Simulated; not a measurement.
# The (110) surface of monoclinic ZrO2 in its 1x1 cell (cut with top plane O, bottom plane O), relaxed from an ideal cut (the real face may reconstruct), outermost plane spacing 0.80 Å in the ideal cut (one of several cuts of this face), with 2 O a cell over the bulk's ratio, from a spin-polarised start

The numbers are results of PBE (plane waves to 420 eV, PAW), not measurements.

Set-up: 38 atoms, O26Zr12, 11.8 Å thick at the start; mesh 5x4x1; 0.025 eV smearing; dipole correction on; all atoms relaxed; symmetry of the start imposed; spin-polarised from one start with parallel moments (other orders not tried), ending with about 4.0 μB a cell; orders that need a larger cell were not tried, no spin-orbit, no U.

```yaml
ionisation potential (bulk valence edge below the top vacuum level): 7.29 eV
electron affinity (the ionisation potential less the bulk band gap): 3.64 eV
gap_of_the_slab_on_its_k_mesh: 0.45 eV
highest_filled_level_below_the_top_vacuum_level: 7.25 eV
energy_released_by_relaxation: 3.34 eV
magnetic_moment_of_the_cell: 4.00 μB
cost: roughly 110 core-minutes
```
